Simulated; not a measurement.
A computed series for Gd: pressure series

Take Gd in the hcp (Mg type) structure (space group P6_3/mmc, No. 194; a = 3.565 Å, c = 5.694 Å; ferromagnetic) as the base.

Cell and atoms are relaxed at each pressure.

Computed with plane-wave PAW DFT at the PBEsol level (unnamed code 420 eV), no spin-orbit coupling, earlier PAW set.

Notes on the quantities. enthalpy: H = E + PV relative to the base's energy.

| change | volume per atom | enthalpy |
|---|---|---|
| base | 31.34 Å³ | – |
| pressure −2 GPa | [?] | -0.40 eV/atom |
| pressure −1 GPa | [?] | -0.20 eV/atom |
| pressure 60 GPa | [?] | +7.88 eV/atom |

Problem. Some entries are withheld; estimate them.

Solution. 
- pressure −2 GPa, volume per atom: 33.32 Å³
- pressure −1 GPa, volume per atom: 32.27 Å³
- pressure 60 GPa, volume per atom: 16.27 Å³

Other magnetic orders, which the real material may have, were not ruled out. The state of the 4f shell was not checked for lower solutions. Load acts through the strain it causes; cell and atoms are relaxed under it. Whether these cells are dynamically stable was not tested. Competing high-pressure phases were not computed.
